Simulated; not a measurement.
Consider Cs in the bcc (W type) structure (space group Im-3m, No. 229; relaxed with 0.1 eV smearing).

```yaml
crystal:
  lattice:
    - [-3.00358, 3.00358, 3.00358]
    - [3.00358, -3.00358, 3.00358]
    - [3.00358, 3.00358, -3.00358]
  atoms:
    - { symbol: Cs, position: [0.00000, 0.00000, 0.00000] }
```

All numbers come from PBEsol (PAW; 420 eV plane waves; without spin-orbit coupling).

Base values:

```
Property    Value
--------  -------
Pressure  0.0 GPa
```

The change: an isotropic linear strain of +2.00 %, atoms relaxed at fixed cell.

Question: Estimate the effect on the energy relative to the base.

Answer: The energy rises by 2.3 meV/atom.

Question: Estimate the effect on the pressure.

Answer: The pressure falls from 0.00 GPa to -0.11 GPa (the stretched cell is under tension); the change is small in absolute terms because Cs is very soft.

No phonon test of stability was made. All final runs are without spin polarisation.
